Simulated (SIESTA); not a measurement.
## How a calculation on ZrO₂ (Fm-3m, 3 atoms in the cell) responds to its settings

```
CELL_PARAMETERS angstrom
      0.00000     2.51275     2.51275
      2.51275     0.00000     2.51275
      2.51275     2.51275     0.00000
ATOMIC_POSITIONS crystal
  Zr 0.00000 0.00000 0.00000
  O  0.25000 0.25000 0.25000
  O  0.75000 0.75000 0.75000
```

Base run A: GGA PBE, numerical atomic orbitals DZP, PseudoDojo PBE standard norm-conserving potentials (rewritten from UPF to PSML) (SIESTA), self-consistent single point.

Its settings: XC.functional = GGA; XC.authors = PBE; potentials = PseudoDojo PBE standard; PAO.BasisSize = DZP; PAO.EnergyShift = 0.01 Ry; MeshCutoff = 350 Ry; kgrid.MonkhorstPack = 6 6 6; OccupationFunction = FD; ElectronicTemperature = 10 K; MaxSCFIterations = 150; SCF.Mixer.Method = Pulay; SCF.Mixer.Weight = 0.25; SCF.Mixer.History = 6; SCF.DM.Tolerance = 1.0E-04.

The starting cell comes from a database of computed structures (which also holds hypothetical and non-ambient phases and stackings), without a prior relaxation at this level. Its lattice was rescaled by a random factor within 2.5 % of one. Values carry the incompleteness of an atom-centred basis. In the base run, with a pressure of about 16 GPa the cell is away from its equilibrium volume at this level.

A dash stands where there is no value to compare (another energy zero or no entropy term, no result, no spin, no clean gap, or a mesh too coarse for one). 

Run A gave: pressure (GPa) 16.16; gap on the mesh (eV) 3.203.

Runs:
- B: DFTU.ProjectorGenerationMethod: default → 2; DFTU.CutoffNorm: default → 0.9; DFTU.FirstIteration: default → true; DFTU.proj: default → [Zr 1, n=4 2, 1.00 0.00, 0.00 0.00] [GGA PBE+U]
- C: DFTU.ProjectorGenerationMethod: default → 2; DFTU.CutoffNorm: default → 0.9; DFTU.FirstIteration: default → true; DFTU.proj: default → [Zr 1, n=4 2, 2.00 0.00, 0.00 0.00] [GGA PBE+U]
- D: DFTU.ProjectorGenerationMethod: default → 2; DFTU.CutoffNorm: default → 0.9; DFTU.FirstIteration: default → true; DFTU.proj: default → [Zr 1, n=4 2, 3.00 0.00, 0.00 0.00] [GGA PBE+U]
- E: DFTU.ProjectorGenerationMethod: default → 2; DFTU.CutoffNorm: default → 0.9; DFTU.FirstIteration: default → true; DFTU.proj: default → [Zr 1, n=4 2, 4.00 0.00, 0.00 0.00] [GGA PBE+U]
- F: DFTU.ProjectorGenerationMethod: default → 2; DFTU.CutoffNorm: default → 0.9; DFTU.FirstIteration: default → true; DFTU.proj: default → [Zr 1, n=4 2, 5.00 0.00, 0.00 0.00] [GGA PBE+U]
- G: DFTU.ProjectorGenerationMethod: default → 2; DFTU.CutoffNorm: default → 0.9; DFTU.FirstIteration: default → true; DFTU.proj: default → [Zr 1, n=4 2, 6.00 0.00, 0.00 0.00] [GGA PBE+U]
- H: DFTU.ProjectorGenerationMethod: default → 2; DFTU.CutoffNorm: default → 0.9; DFTU.FirstIteration: default → true; DFTU.proj: default → [Zr 1, n=4 2, 7.00 0.00, 0.00 0.00] [GGA PBE+U]
- I: DFTU.ProjectorGenerationMethod: default → 2; DFTU.CutoffNorm: default → 0.9; DFTU.FirstIteration: default → true; DFTU.proj: default → [Zr 1, n=4 2, 8.00 0.00, 0.00 0.00] [GGA PBE+U]

Q: What does run B change against A?

A: The pressure goes from 16.16 to 18.71 GPa and the gap on the mesh goes from 3.203 to 3.464 eV.

Q: What does run F change against A?

A: The pressure goes from 16.16 to 29.22 GPa and the gap on the mesh goes from 3.203 to 4.702 eV.

```tsv
run	pressure (GPa)	gap on the mesh (eV)	Hubbard energy (eV/atom)
A	16.16	3.203	–
B	18.71	3.464	0.339
C	21.29	3.744	0.670
D	23.92	4.043	0.993
E	26.57	4.363	1.308
F	29.22	4.702	1.615
G	31.88	4.876	1.914
H	34.52	5.018	2.205
I	37.13	5.144	2.489
```
